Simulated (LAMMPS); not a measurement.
Dislocations in Ta (bcc), in cylinders with a held elastic rim. The core energy is taken at a radius of one Burgers vector, and its size depends on that choice. The screw's is negative because this potential puts the atoms around its core lower in energy than the perfect crystal, which casts doubt on the potential for this core. K is the elastic energy factor.

Computed with classical force field (static), pair style meam, file library.meam (library.meam-Ta), run in LAMMPS.

```
dislocation      core energy         K            critical stress
---------------  -----------  --------  -------------------------
1/2<111> screw    -0.25 eV/Å  61.3 GPa                          -
<100>{100} edge    0.45 eV/Å   100 GPa  between 4300 and 4820 MPa
<100>{110} edge    0.14 eV/Å   103 GPa  between 1950 and 2180 MPa
```

Caution: a held rim pushes back on a moving core: stresses under about 20 MPa are upper bounds.

Caution: the potential MEAM library.meam-Ta is a first-neighbour MEAM set with a 4 Å cutoff, used here without a parameter file and away from the static properties it was fitted to.
